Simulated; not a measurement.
## Pressure series in Cs2NaBiF6

Base system: Cs$_{2}$NaBiF$_{6}$ (space group Fm-3m, No. 225).

```
Cs2NaBiF6
1.0
    0.00000     4.67612     4.67612
    4.67612     0.00000     4.67612
    4.67612     4.67612     0.00000
Cs Na Bi F
2 1 1 6
Direct
  0.25000   0.25000   0.25000
  0.75000   0.75000   0.75000
  0.50000   0.50000   0.50000
  0.00000   0.00000   0.00000
  0.24483   0.24483   0.75517
  0.75517   0.75517   0.24483
  0.75517   0.24483   0.24483
  0.24483   0.75517   0.75517
  0.24483   0.75517   0.24483
  0.75517   0.24483   0.75517
```

Cell and atoms are relaxed at each pressure.

Levels (PAW): PBE (420 eV, no spin-orbit coupling); PBEsol (420 eV, scalar-relativistic without spin-orbit coupling).

The base cell above is that of PBE; each level relaxes its own structures.

```csv
case,"lattice parameter a, PBE","lattice parameter a, PBEsol"
pressure −2 GPa,9.636 Å,___
pressure −1 GPa,9.473 Å,9.253 Å
pressure 0.3 GPa,9.322 Å,9.127 Å
pressure 0.7 GPa,9.283 Å,___
pressure 1.5 GPa,9.212 Å,___
pressure 3 GPa,9.100 Å,8.936 Å
pressure 5 GPa,8.978 Å,8.828 Å
pressure 7.5 GPa,8.855 Å,8.718 Å
pressure 10 GPa,8.753 Å,___
```

Task: Some entries are withheld; estimate them.

Result: 
- pressure −2 GPa, lattice parameter a, PBEsol: 9.379 Å
- pressure 0.7 GPa, lattice parameter a, PBEsol: 9.094 Å
- pressure 1.5 GPa, lattice parameter a, PBEsol: 9.033 Å
- pressure 10 GPa, lattice parameter a, PBEsol: 8.625 Å

PBE lies above PBEsol in every row, by 0.127 Å to 0.256 Å. They put the cases in the same order.

Load acts through the strain it causes; cell and atoms are relaxed under it. Whether these cells are dynamically stable was not tested. No other phases were tried under pressure.
